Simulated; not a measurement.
Consider the energy of one form of BeC2 over another. The value is E(A) − E(B), in meV per atom.

A: BeC2 (P4₂/mnm), 6 atoms in the cell; this is a structure built by hand that this text hasn't matched to a measured one, k-point mesh 8×8×8 on the run's own vectors.
```xyz
6
Lattice="3.3507 0.0000 0.0000 0.0000 3.3507 0.0000 0.0000 0.0000 4.9581" Properties=species:S:1:pos:R:3 pbc="T T T"
Be     1.6753     1.6753     0.0000
Be     0.0000     0.0000     2.4790
C      2.9073     2.9073     0.0000
C      0.4433     0.4433     0.0000
C      2.1187     1.2320     2.4790
C      1.2320     2.1187     2.4790
```

B: BeC2 (I4/mmm), 3 atoms in the cell; this is a structure built by hand that this text hasn't matched to a measured one, k-point mesh 14×14×14 on the run's own vectors.
```
BeC2
1.0
    3.68281     0.00000     0.00000
    0.00000     3.68281     0.00000
   -1.84140    -1.84140     2.31867
Be C
1 2
Direct
  0.00000   0.00000   0.00000
  0.36552   0.36552   0.73105
  0.63448   0.63448   0.26895
```

All numbers come from an electronic-structure code, plane waves with PAW, the program's default PAW set, cutoff 420 eV, 500 eV for r2SCAN. The structures are at rest with PBE+D3(BJ); other levels are single points on them. HSE06 runs on coarser k-point meshes, mended by the PBE difference between the two meshes. Neutral cells; Fermi-Dirac smearing of at most 0.05 eV in the solids, energies taken to zero width. The lattices are those relaxed with PBE+D3(BJ), so at other levels the solids can be strained, which adds to the spread. A dispersion term (D3(BJ), or D4 for r2SCAN) was computed beside these levels and is taken off wherever the name lacks it. Nuclei at rest; no vibrational terms. The structures are the rest points that the relaxations reached, not proven lowest.

Question: Give the value at the level r2SCAN.

Answer: 18 meV/atom for A less B, so BeC2 (I4/mmm) (B) lies lower.

Question: How does the value move with the functional?

Answer: 
| Method | value (meV/atom) | less r2SCAN |
|---|---|---|
| PBE | 13 | -5 |
| r2SCAN+D4 | 11 | -7 |
| HSE06 | 9 | -9 |

The levels span 9 meV/atom, from HSE06 (9) to r2SCAN (18).
